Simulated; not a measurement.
**FeSi with two functionals**

The reference is FeSi (space group P2_13, No. 198; a = 4.448 Å; non-magnetic).

(Cell as relaxed with PBE.)

Levels (PAW): PBE (420 eV, scalar-relativistic without spin-orbit coupling); r2SCAN (500 eV, no spin-orbit coupling).

Each level relaxes its own structure.

```tsv
quantity	PBE	r2SCAN
volume per atom	11.00 Å³	…
lattice parameter a	8.406 bohr	…
magnetic state	non-magnetic	…
largest site moment	0.00 μB	…
```

Q: Given the PBE results, estimate those of r2SCAN.

A: 
- volume per atom, r2SCAN: 10.88 Å³
- lattice parameter a, r2SCAN: 8.374 bohr
- magnetic state, r2SCAN: ferromagnetic
- largest site moment, r2SCAN: 1.20 μB

PBE's volume per atom lies 0.12 Å³ above r2SCAN's (1.1 %); PBE's lattice parameter a lies 0.032 bohr above r2SCAN's (0.4 %); they disagree on the magnetic state; PBE's largest site moment lies 1.20 μB below r2SCAN's. Neither level is exact; r2SCAN is the comparison here, not a measurement.

Real FeSi is a narrow-gap semiconductor without magnetic order, so r2SCAN's ferromagnetic state disagrees with experiment. It was reached from ferromagnetic starting moments and not compared in energy with a non-magnetic r2SCAN run; other magnetic orders were not tried. Stability against distortions was not tested. The starting moments on Fe vanished under PBE and survived, reduced, under r2SCAN. Spin-polarised in the final run: r2SCAN base; the other runs are not.
